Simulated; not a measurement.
We consider fluorite AuAl2, described by PBE (PAW).

Settings: plane-wave cutoff 520 eV, 18×18×18 k mesh, Fermi–Dirac smearing of the program's default width, scalar-relativistic PAW data made under PBE.

Computed at the level's own relaxed cell.

Elastic tensor (GPa, Voigt notation, ions relaxed):

```
  139.1    87.6    87.6     0.0     0.0     0.0
   87.6   139.1    87.6     0.0     0.0     0.0
   87.6    87.6   139.1     0.0     0.0     0.0
    0.0     0.0     0.0    48.9     0.0     0.0
    0.0     0.0     0.0     0.0    48.9     0.0
    0.0     0.0     0.0     0.0     0.0    48.9
```

Worked from these constants: the tetragonal shear constant is C′ = (C11 − C12)/2 = 25.8 GPa against C44 = 48.9 GPa, so the tetragonal shear is the softer. The Zener ratio C44/C′ is 1.90 (1 for an isotropic solid), and the Cauchy pressure C12 − C44 is 38.7 GPa. With C11 + 2C12 = 314.3 GPa all three Born conditions hold; they don't test modes at the zone boundary.

Spin–orbit coupling is not included; it can shift volumes and moduli of such heavy elements.

Computed values are for the static lattice.
